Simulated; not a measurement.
This concerns the energy change from cell B to cell A (2 Sb replaced by As). Reaction: cell B + 2 As (R-3m) → cell A + 2 Sb (R-3m). The sign is products less reactants.

Cell A: a periodic stack of composition In8Ga8Sb7As9, 5.48 g/cm³, strained in plane, with a, b and their angle held at those of GaSb (zinc blende, F-43m); spin state with PBE: run without spin, k-point mesh 8×8×1.
```xyz
32
Lattice="4.3341 0.0000 0.0000 0.0000 4.3341 0.0000 0.0000 0.0000 48.4007" Properties=species:S:1:pos:R:3 pbc="T T T"
In     0.0000     0.0000    -0.0004
As     2.1671     0.0000     1.5153
In     2.1671     2.1671     3.0403
As     0.0000     2.1671     4.5590
In     0.0000     0.0000     6.0815
As     2.1671     0.0000     7.6014
In     2.1671     2.1671     9.1231
As     0.0000     2.1671    10.6440
In     0.0000     0.0000    12.1650
As     2.1671     0.0000    13.6867
In     2.1671     2.1671    15.2066
As     0.0000     2.1671    16.7290
In     0.0000     0.0000    18.2478
As     2.1671     0.0000    19.7728
In     2.1671     2.1671    21.2884
As     0.0000     2.1671    22.8276
Ga     0.0000     0.0000    24.1339
Sb     2.1671     0.0000    25.6674
Ga     2.1671     2.1671    27.1891
Sb     0.0000     2.1671    28.7232
Ga     0.0000     0.0000    30.2507
Sb     2.1671     0.0000    31.7826
Ga     2.1671     2.1671    33.3127
Sb     0.0000     2.1671    34.8444
Ga     0.0000     0.0000    36.3760
Sb     2.1671     0.0000    37.9061
Ga     2.1671     2.1671    39.4381
Sb     0.0000     2.1671    40.9655
Ga     0.0000     0.0000    42.4996
Sb     2.1671     0.0000    44.0213
Ga     2.1671     2.1671    45.5549
As     0.0000     2.1671    46.8612
```

Cell B: a periodic stack of composition In8Ga8Sb9As7, 5.56 g/cm³, strained in plane, with a, b and their angle held at those of GaSb (zinc blende, F-43m); spin state with PBE: run without spin, k-point mesh 8×8×1.
```xyz
32
Lattice="4.3341 0.0000 0.0000 0.0000 4.3341 0.0000 0.0000 0.0000 49.2755" Properties=species:S:1:pos:R:3 pbc="T T T"
In     0.0000     0.0000    -0.0945
As     2.1671     0.0000     1.4246
In     2.1671     2.1671     2.9513
As     0.0000     2.1671     4.4678
In     0.0000     0.0000     5.9889
As     2.1671     0.0000     7.5058
In     2.1671     2.1671     9.0246
As     0.0000     2.1671    10.5422
In     0.0000     0.0000    12.0598
As     2.1671     0.0000    13.5786
In     2.1671     2.1671    15.0956
As     0.0000     2.1671    16.6167
In     0.0000     0.0000    18.1332
As     2.1671     0.0000    19.6598
In     2.1671     2.1671    21.1789
Sb     0.0000     2.1671    22.9427
Ga     0.0000     0.0000    24.4586
Sb     2.1671     0.0000    25.9934
Ga     2.1671     2.1671    27.5219
Sb     0.0000     2.1671    29.0544
Ga     0.0000     0.0000    30.5847
Sb     2.1671     0.0000    32.1168
Ga     2.1671     2.1671    33.6481
Sb     0.0000     2.1671    35.1799
Ga     0.0000     0.0000    36.7118
Sb     2.1671     0.0000    38.2431
Ga     2.1671     2.1671    39.7752
Sb     0.0000     2.1671    41.3055
Ga     0.0000     0.0000    42.8380
Sb     2.1671     0.0000    44.3665
Ga     2.1671     2.1671    45.9013
Sb     0.0000     2.1671    47.4172
```

Reference: Sb (R-3m), 2 atoms in the cell, k-point mesh 10×10×10 on the run's own vectors. Conventional cell: a = 4.3241 Å, b = 4.3241 Å, c = 11.0498 Å, α = 90.00°, β = 90.00°, γ = 120.00°.

Reference: As (R-3m), 2 atoms in the cell, k-point mesh 12×12×12 on the run's own vectors. Conventional cell: a = b = 3.7838 Å, c = 10.1036 Å, α = β = 90.00°, γ = 120.00°.

All numbers come from an electronic-structure code, plane waves with PAW, the program's default PAW set, cutoff 420 eV, 500 eV for r2SCAN. The structures are at rest with PBE+D3(BJ), within the held lattices; other levels are single points on them. Neutral cells; Fermi-Dirac smearing of at most 0.10 eV in the solids, energies taken to zero width. The lattices are those relaxed with PBE+D3(BJ) or held as stated, so at other levels the solids can be strained, which adds to the spread. Larger cells are relaxed from a start prepared with the learned potential CHGNet, on a coarser mesh till forces fall under 0.03 eV/Å, which some starts already meet. A dispersion term (D3(BJ), or D4 for r2SCAN) was computed beside these levels and is taken off wherever the name lacks it. The PAW files were made for PBE and serve at the other functionals too. Space groups of crystals are read within 0.01 Å. Nuclei at rest; no vibrational terms. No structure search was made; lower ones may exist. The runs are scalar-relativistic, without spin-orbit coupling. No correction for cell size. Cell A has symmetry P-4m2 within 0.02 Å and got no random move, so less symmetric positions, which may lie lower, weren't tried. Cell B has symmetry P-4m2 within 0.02 Å and got no random move, so less symmetric positions, which may lie lower, weren't tried.

Question: What value does r2SCAN give?

Answer: -0.69 eV, for cell B + 2 As (R-3m) → cell A + 2 Sb (R-3m).

Question: How does the value move with the functional?

Answer: 
```csv
Level,value (eV),less r2SCAN
PBE,-0.66,0.03
PBE+D3(BJ),-0.60,0.09
r2SCAN+D4,-0.67,0.02
```

The levels shown span 0.09 eV, from r2SCAN (-0.69) to PBE+D3(BJ) (-0.60).
